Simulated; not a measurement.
A structure of Y-slab on MoTe2 (a run towards one local minimum of the spacing) (MoTe2 trigonal-prismatic (1H); facing Y atop Te, held by symmetry; layers strained to one cell) off equilibrium:

```
CELL_PARAMETERS angstrom
      3.50361     0.00000     0.00000
     -1.75181     3.03422     0.00000
      0.00000     0.00000    32.95000
ATOMIC_POSITIONS crystal
  Te 0.66667 0.33333 0.27314
  Mo 0.33333 0.66667 0.32807
  Te 0.66667 0.33333 0.38300
  Y  0.66667 0.33333 0.47102
  Y  0.00000 0.00000 0.55630
  Y  0.66667 0.33333 0.64158
  Y  0.00000 0.00000 0.72686
```

These are PBE (plane waves to 420 eV, PAW) values and carry that method's errors. No spin–orbit coupling; the runs are not spin-polarised. Its k-point mesh 15×15×1, Fermi–Dirac width 0.05 eV. A dipole correction is on.

Problem. What forces act on the atoms (eV/Å, in the order given)?

Solution. 
| atom | Fx | Fy | Fz |
|---|---|---|---|
| Te1 | 0.000 | 0.000 | -0.257 |
| Mo2 | 0.000 | 0.000 | -0.345 |
| Te3 | 0.000 | 0.000 | -0.409 |
| Y4 | 0.000 | 0.000 | 0.746 |
| Y5 | 0.000 | 0.000 | -0.003 |
| Y6 | 0.000 | 0.000 | 0.178 |
| Y7 | 0.000 | 0.000 | 0.091 |
